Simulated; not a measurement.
Consider ZrSe2 in the CdI2 type structure (space group P-3m1, No. 164; a = 3.660 Å, c = 5.841 Å; layered, stacked along the Cartesian z axis; relaxed with 0.1 eV smearing). Axes: x lies along a and z along c of the hexagonal cell.

Method: PBEsol-D3(BJ)/PAW, scalar-relativistic without spin-orbit coupling.

Before the change:

- Pressure = 0.0 GPa
- Shortest interatomic distance = 2.655 Å

One thing is altered: the cell is stretched by 0.50 % along z with no lateral relaxation; the atoms relax in the strained cell.

### Question
Estimate the effect on the pressure and shortest interatomic distance.

### Answer
The pressure (mean of the normal stresses, compression positive) goes from zero to -0.2 GPa; the shortest interatomic distance stays essentially unchanged (2.655 Å against 2.657 Å).

No phonon test of stability was made. All final runs are without spin polarisation.
